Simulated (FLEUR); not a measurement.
# FLEUR run on a (001) slab of Hf (cut from a parent of space group no. 194; 2 atoms in the cell): self-consistent single point

Method of the run: FLEUR with PBE, all-electron FLAPW (FLEUR, film geometry), scalar-relativistic valence.

Input:

Input of the input generator:

```
Hf slab
&input film=t /
6.0583673129 0.0000000363 0.0000000000
-3.0291836879 5.2466999803 0.0000000000
0.0000000000 0.0000000000 13.7953593396 10.7953593396
1.0
1.0 1.0 1.0

2
72 0.6666666667 0.3333333333 -2.3976796698
72 0.3333333333 0.6666666667 2.3976796698

&comp jspins=1 /
&kpt div1=6 div2=6 div3=1 gamma=t /
&end /
```

```xml
<?xml version="1.0" encoding="UTF-8" standalone="no"?>
<fleurInput fleurInputVersion="0.39">
   <comment>
      Hf slab                                                                                             
   </comment>
   <calculationSetup>
      <cutoffs Kmax="3.8" Gmax="15.2" GmaxXC="15.2" numbands="0"/>
      <scfLoop itmax="60" minDistance="0.00001" maxIterBroyd="40" imix="Anderson" alpha="0.05" precondParam="0.8" spinf="2.0"/>
      <coreElectrons ctail="T" frcor="F" kcrel="0" coretail_lmax="0"/>
      <xcFunctional name="pbe" relativisticCorrections="F"/>
      <magnetism jspins="1"/>
      <soc l_soc="F" theta="0.0" phi="0.0" spav="F"/>
      <expertModes spex="0" secvar="F"/>
      <geometryOptimization l_f="T" forcealpha="1.0" forcemix="BFGS" epsdisp="0.00001" epsforce="0.00001"/>
      <ldaU l_linMix="F" mixParam="0.05" spinf="1.0"/>
   </calculationSetup>
   <cell>
      <bzIntegration valenceElectrons="52.0" mode="hist" fermiSmearingEnergy="0.00367493">
         <kPointListSelection listName="default-1"/>
         <!-- k-points included here -->
         <xi:include xmlns:xi="http://www.w3.org/2001/XInclude" href="kpts.xml"> </xi:include>
      </bzIntegration>
      <!-- symmetry operations included here -->
      <xi:include xmlns:xi="http://www.w3.org/2001/XInclude" href="sym.xml"> </xi:include>
      <filmLattice scale="1.0" dVac="11.6000" dTilda="14.1000">
         <bravaisMatrixFilm>
            <row-1>    6.0583673128999997     0.0000000363000000</row-1>
            <row-2>   -3.0291836878999998     5.2466999802999998</row-2>
         </bravaisMatrixFilm>
         <vacuumEnergyParameters vacuum="1" spinUp="-.25" spinDown="-.25"/>
      </filmLattice>
   </cell>
   <atomSpecies>
      <species name="Hafnium (Hf)" element="Hf" atomicNumber="72">
         <mtSphere radius="2.68" gridPoints="925" logIncrement="0.014"/>
         <atomicCutoffs lmax="10" lnonsphr="8"/>
         <electronConfig flipSpins="F">
            <coreConfig>(1s1/2) (2s1/2) (2p1/2) (2p3/2) (3s1/2) (3p1/2) (3p3/2) (4s1/2) (3d3/2) (3d5/2) (4p1/2) (4p3/2) (4d3/2) (4d5/2)</coreConfig>
            <valenceConfig>(5s1/2) (5p1/2) (5p3/2) (6s1/2) (4f5/2) (4f7/2) (5d3/2) (5d5/2)</valenceConfig>
            <stateOccupation state="(5d3/2)" spinUp="0.4" spinDown="0.4"/>
            <stateOccupation state="(5d5/2)" spinUp="0.6" spinDown="0.6"/>
         </electronConfig>
         <energyParameters s="6" p="6" d="5" f="5"/>
         <lo type="SCLO" l="0" n="5" eDeriv="0"/>
         <lo type="SCLO" l="1" n="5" eDeriv="0"/>
         <lo type="SCLO" l="3" n="4" eDeriv="0"/>
      </species>
   </atomSpecies>
   <atomGroups>
      <atomGroup species="Hafnium (Hf)">
         <filmPos label="                   1">-1.000/3.000 1.000/3.000 -2.3976796698</filmPos>
         <filmPos label="                   2">1.000/3.000 -1.000/3.000 2.3976796698</filmPos>
         <force calculate="T" relaxXYZ="TTT"/>
      </atomGroup>
   </atomGroups>
   <output dos="F" band="F" slice="F">
      <checks vchk="F" cdinf="F"/>
      <bandDOS minEnergy="-.5*Htr" maxEnergy="0.5*Htr" sigma="0.015" storeEVData="T"/>
      <vacuumDOS vacdos="F" integ="F" star="F" nstars="0" locx1="0.0" locy1="0.0" locx2="0.0" locy2="0.0" nstm="0" tworkf="0.0"/>
      <unfoldingBand unfoldBand="F" supercellX="1" supercellY="1" supercellZ="1"/>
      <plotting iplot="0" polar="F">
         <plot TwoD="T" vec1="  1.0  0.0  0.0" vec2="  0.0  1.0  0.0" vec3="  0.0  0.0  1.0" zero="  0.0  0.0 -0.5" file="plot"/>
      </plotting>
      <chargeDensitySlicing numkpt="0" minEigenval="0.0" maxEigenval="0.0" nnne="0" pallst="F"/>
      <specialOutput eonly="F"/>
      <magneticCircularDichroism mcd="F" energyLo="-10.0" energyUp="0.0"/>
   </output>
  <!-- We include the file relax.xml here to enable relaxations (see documentation) -->
  <xi:include xmlns:xi="http://www.w3.org/2001/XInclude" href="relax.xml"> <xi:fallback/> </xi:include>
</fleurInput>
```

The program printed (abridged):

```
      Welcome to FLEUR        (www.flapw.de)
      MaX-Release 8.1          (www.max-centre.eu)

 ========== k-point set info ==========
 Selected k-point list: default-1
 k-point list type: mesh
 6 x 6 x 1
 Number of k points: 7

 ------------Calculation Setup---------------------------
 Number of basis functions:          467
 Iteration:     1   Distance:      10.44803924 me/bohr^3
 Iteration:     2   Distance:       9.67524968 me/bohr^3
 Iteration:     3   Distance:       4.42606747 me/bohr^3
 Iteration:     4   Distance:       2.48876306 me/bohr^3
 Iteration:     5   Distance:       1.74080846 me/bohr^3
 Iteration:     6   Distance:       0.53088709 me/bohr^3
   [... 26 lines left out ...]
 Iteration:    33   Distance:       0.00008841 me/bohr^3
 Iteration:    34   Distance:       0.00009592 me/bohr^3
 Iteration:    35   Distance:       0.00002349 me/bohr^3
 Iteration:    36   Distance:       0.00002135 me/bohr^3
 Iteration:    37   Distance:       0.00000559 me/bohr^3
 Reset of history

 Run finished successfully
 Stop message:
   Structural relaxation: new displacements generated

[file out, last iteration]
             iter=     38
          p o t e n t i a l   g e n e r a t o r
[...]
          integral of pseudo charge density inside the slab=       -0.252196   0.000000
     coulomb potential in the interstitial region:
          density-coulomb potential integrals
          vacuum :                            -0.0051648248
          total density-coulomb potenti   -51508.2756881357
 ifftd2,vacuum%nmz=   2025    250
 9990nmzxy=  100
 9992nmzdiff=  153
          density-effective potential integrals for spin  1
          vacuum :                            -0.0425482441
          total density-effective poten   -5.2318963257E+04
          charge density-energy density integrals
          vacuum :                            -0.0317685331
          total charge density-energy d   -6.1972449571E+02
 Updated energy parameters for spin:           1
  Atom    1 6s branch from -2.43 to  1.22 htr. ; e_l = -0.2838
  Atom    1 6p branch from -1.23 to  2.04 htr. ; e_l = -0.1466
  Atom    1 5d branch from -7.57 to  0.30 htr. ; e_l = -0.1437
  Atom    1 5f branch from -0.60 to  1.96 htr. ; e_l =  0.1102
  Atom    1 5s branch from-18.79 to -2.43 htr. ; e_l(l -2.4483
  Atom    1 5p branch from-13.89 to -1.23 htr. ; e_l(l -1.3135
  Atom    1 4f branch from -9.99 to -0.60 htr. ; e_l(l -0.6033
[...]
 fermi energy and band-weighting factors:
at   0.00000   0.00000   0.00000   k-weight:    0.027778
   40 eigenvalues :
   -2.449789   -2.448572   -1.305596   -1.290614   -1.285994   -1.285994   -1.283781   -1.283781
   -0.610555   -0.610334   -0.609740   -0.609553   -0.609553   -0.609526   -0.609526   -0.609186
   -0.608687   -0.608687   -0.608248   -0.608248   -0.607080   -0.607020   -0.392053   -0.321163
   -0.167199   -0.149603   -0.136129   -0.118665   -0.118665   -0.108911   -0.108911   -0.030379
   -0.030379    0.014863    0.014863    0.065459    0.088065    0.249875    0.284262    0.305859
   [... 2 blocks of this kind left out ...]

[...]
FERMIE:
          first approx. to ef    (T=0)  :  -0.163774 htr   (energy of the highest occ. eigenvalue)
          number of occ. states  (T=0)  :        180
          first approx. to seigv (T=0)  : -44.210686 htr
          sum of weights of occ. states :  26.000000
          sum of semicore charge        :   0.000000 e
FERHIS:  Fermi-Energy by histogram:
          bandgap                     :   0.002079 htr
          charge neutrality (T=0)     :   0.000000    (zero if the highest occ. eigenvalue is "entirely" occupied)
     EF_NEWTON:  Adjust Fermi-Energy by Newton-Method.
               Number of iterations needed  :   4
               The error in the weight is   :  0.11102E-14
               The error in ef is           : -0.19413E-16 htr
     -->  new fermi energy            :  -0.161960 htr
          valence charge              :  52.000000 e
          actual charge blw ef-8kt    :  49.277778 e
          actual charge blw ef+8kt    :  52.000000 e
          number of occ. states       :       192
          sum of the valence weights  :   26.000000
          entropy         :   1.410808 *kb htr/K =   0.00000 htr/K
          sum of val. single particle energies:       -44.2078548714 htr
 Direct bandgap for spin            1 :    1.3893565702173649E-002  Htr
 at k-point            6  with k-vector   0.16666666666666666       0.33333333333333331        0.0000000000000000
          valence density: spin= 1
[...]
     l-like charge
     atom     s        p        d        f        total
 -->  1    2.40243  6.11107  1.47963 13.99143   23.98668
          total charge for spin  1=   52.000000
          interst. charge =       3.774438
          mt charge=             23.986682
          vacuum  1  charge=      0.126099
          total charge  =   52.000000
          z= 72.     r(1)=  0.645805E-05     dx= 0.014000     m.t.index= 925
               n    l     j    energy       weight
               1.   0.   0.5-2396.1134      2.0000
               2.   0.   0.5 -409.5109      2.0000
               2.   1.   0.5 -391.0755      2.0000
   [... 11 lines left out ...]
          atom type    1  (spin 1)
          kinetic energy=  0.163495597415E+05     sum of the eigenvalues= -0.924692972628E+04
          0.00000083  electrons lost from core.
          total charge for spin  1=  144.000000
          interst. charge =       3.774439
          mt charge=             69.986681
          vacuum  1  charge=      0.126099
          total charge  =  144.000000
          zc=   144.000000     qfix=    1.000000
     t o t a l  e n e r g y
          sum of eigenvalues =            -18538.0673074302
          density-coulomb potential int   -51508.2756881357
          density-effective potential i   -52318.9632568322
          charge density-ex.-corr.energ     -619.7244957060
          el.-nucl. inter. diff. m.t.      37564.6473803506
          Madelung term for atom type:       -37.9808142969
 ---->    total energy=                   -30195.5945850194 htr
 ---->    (input%tkb*entropy) TS=              0.0051846214 htr
 ---->    free energy=                    -30195.5997696408 htr
      extrapolation for T->0
 ---->    total electron energy=          -30195.5971773301 htr
 ***** TOTAL FORCES ON ATOMS *****
 TOTAL FORCE FOR ATOM TYPE=  1  X= -3.029   Y=  1.749   Z= -2.398
                       FX_TOT= 0.000000 FY_TOT= 0.000000 FZ_TOT= 0.021227
```

The run converged in 37 iterations. FLEUR gives forces in its relaxation mode, with a further iteration, so its stop message speaks of a relaxation.

The starting cell has typed, rounded lattice constants, without a prior relaxation at this level. The slab is cut from that crystal, and its faces are unrelaxed. Its lattice was rescaled by up to half a per cent. Spin-orbit coupling is off. Values depend on the basis (sphere radii, cutoffs, local orbitals), which need not be converged. Forces in this geometry exceed 1 eV/Å. The log's line on a gap gives a spacing of levels on this mesh, which the program prints for metals too.

Cost on one core of a shared machine: roughly 2 min.
